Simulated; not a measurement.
F on the unreconstructed (001) (indexed on the two-atom tetragonal cell) surface of TiAl (top plane Al), one in a 2x2 cell: adsorption energies (eV for each) against ½ F2(g) (plane waves, PAW). Structures relaxed with PBE, with F held on its site by symmetry (so a site need not be a minimum); the other functionals are single points on them, with slab and gas at the same level. No dispersion, zero-point or thermal terms.

```
site                         PBE   RPBE  r2SCAN
-------------------------  -----  -----  ------
top Al                     -4.43  -4.30   -4.72
bridge Al-Al (span 2.8 Å)  -4.42  -4.26   -4.71
```

RPBE moves the energies by 0.15 eV on average against PBE and the two sites lie within 0.02 eV of each other with PBE but not with RPBE. r2SCAN moves the energies by -0.29 eV on average against PBE, and the two sites lie within 0.02 eV of each other with both r2SCAN and PBE.

The program is an electronic-structure code.
